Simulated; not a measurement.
AuI (P4₂/ncm, No. 138), treated with HSE06 (PAW).

Numerical settings: plane-wave cutoff 500 eV, 6×6×2 k mesh (along the axes of the cell as run), gaussian smearing 0.02 eV, scalar-relativistic PAW data made under PBE.

Cell (relaxed with r²SCAN):

Space group P4₂/ncm, origin choice 1 (No. 138); a = 4.382 Å, b = 4.382 Å, c = 14.408 Å, α = 90.00°, β = 90.00°, γ = 90.00°

| atom | site | symmetry | x | y | z |
|---|---|---|---|---|---|
| Au | 4c | ..2/m | 0.2500 | 0.2500 | 0.2500 |
| I | 4e | 2.mm | 0.0000 | 0.5000 | 0.1031 |

Estimate the band gap that the calculation returns.


- band gap = 2.60 eV (on the SCF k mesh)

Note: cell and atoms aren't relaxed at this level (largest force component 0.14 eV/Å, pressure 0.4 GPa); the cell has widely spaced layers and the level no dispersion term, so their spacing and the moduli can rest on weak binding.

Spin–orbit coupling is not included; with these elements it can move the gap by several tenths of an eV or more.

The computed numbers hold no vibrational or temperature effects.
